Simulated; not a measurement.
Consider LiNbO₃ (space group R-3c, No. 167; a = 5.223 Å, c = 13.795 Å (hexagonal axes)).

(Cell as relaxed with PBE.)

Levels (PAW): PBE (420 eV, scalar-relativistic without spin-orbit coupling); r2SCAN (500 eV, without spin-orbit coupling).

Each level relaxes its own structure.

```tsv
base	PBE	r2SCAN
volume per atom	10.86 Å³	10.62 Å³
lattice parameter a	9.870 bohr	9.798 bohr
band gap	2.50 eV	2.97 eV
```

One thing is altered: hydrostatic tension (pressure −1 GPa).

```csv
quantity,PBE,r2SCAN
gap character,"indirect, Γ–S₀ (43 % along) → F",(withheld)
lattice parameter a,9.894 bohr,(withheld)
smallest direct gap,2.61 eV,(withheld)
```

Q: Given the PBE results, estimate those of r2SCAN.

A: 
- gap character, r2SCAN: indirect, Γ–S₀ (43 % along) → F
- lattice parameter a, r2SCAN: 9.820 bohr
- smallest direct gap, r2SCAN: 3.08 eV

PBE's lattice parameter a lies 0.074 bohr above r2SCAN's (0.8 %); PBE's smallest direct gap lies 0.464 eV below r2SCAN's; the two agree on the gap character. Neither level is exact; r2SCAN is the comparison here, not a measurement.

Load acts through the strain it causes; cell and atoms are relaxed under it. Stability against distortions was not tested.
